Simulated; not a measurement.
A 64-atom cell of Cu on the B site in zinc-blende BN, charge −1, off equilibrium (a step of a relaxation). All values below come from PBE, PAW (plane waves to 420 eV). 2×2×2 shifted k-points, spin-polarised from a moment of 1 μB. The relaxation began from the geometry relaxed at the charge before, with small random moves. Other starts of this defect can end lower.

```
64
Lattice="7.250 0.000 0.000 0.000 0.000 -7.250 0.000 7.250 0.000" Properties=species:S:1:pos:R:3 pbc="T T T"
Cu     0.007    -0.019     0.010
B     -0.028     1.843    -1.827
B      1.830     1.835     0.028
B      1.849    -0.016    -1.814
N      0.902     2.724    -0.903
N      0.901     0.916    -2.723
N      2.710     0.903    -0.908
N      2.716     2.715    -2.715
B      0.003     3.643    -0.001
B      0.031     5.445    -1.824
B      1.840     5.448    -0.041
B      1.805     3.615    -1.802
N      1.050     6.194    -1.052
N      0.917     4.505    -2.736
N      2.741     4.500    -0.917
N      2.744     6.342    -2.741
B     -0.021    -0.006    -3.631
B      0.002     1.829    -5.427
B      1.806     1.803    -3.599
B      1.813     0.040    -5.414
N      0.905     2.746    -4.507
N      1.068     1.046    -6.193
N      2.740     0.897    -4.503
N      2.728     2.742    -6.342
B      0.006     3.616    -3.629
B     -0.034     5.434    -5.421
B      1.811     5.429    -3.630
B      1.807     3.626    -5.433
N      0.893     6.339    -4.529
N      0.896     4.529    -6.341
N      2.713     4.524    -4.531
N      2.725     6.340    -6.351
B      3.639    -0.012     0.024
B      3.613     1.804    -1.814
B      5.394     1.820    -0.030
B      5.414     0.045    -1.823
N      4.515     2.734    -0.900
N      4.500     0.898    -2.733
N      6.185     1.028    -1.055
N      6.339     2.739    -2.727
B      3.621     3.626     0.006
B      3.632     5.421    -1.810
B      5.431     5.421     0.010
B      5.431     3.617    -1.807
N      4.534     6.340    -0.897
N      4.532     4.523    -2.713
N      6.347     4.537    -0.895
N      6.356     6.347    -2.724
B      3.612    -0.015    -3.611
B      3.624     1.806    -5.425
B      5.434     1.808    -3.620
B      5.414    -0.048    -5.424
N      4.527     2.711    -4.524
N      4.521     0.896    -6.355
N      6.355     0.893    -4.516
N      6.338     2.700    -6.330
B      3.622     3.615    -3.619
B      3.627     5.420    -5.432
B      5.429     5.427    -3.625
B      5.438     3.614    -5.426
N      4.503     6.323    -4.507
N      4.505     4.504    -6.325
N      6.327     4.501    -4.512
N      6.210     6.207    -6.188
```

**Question.** Which atoms (counted from 1) feel the largest forces, and how much energy is released by the end of this relaxation?

**Answer.** 
```csv
atom,Fx,Fy,Fz,size (eV/Å)
N13,0.57,1.01,-0.16,1.17
B11,-0.10,-0.90,0.56,1.06
N55,-0.79,0.27,-0.46,0.96
N39,0.57,0.50,0.56,0.94
```
Relaxation lowers the energy by 0.26 eV.
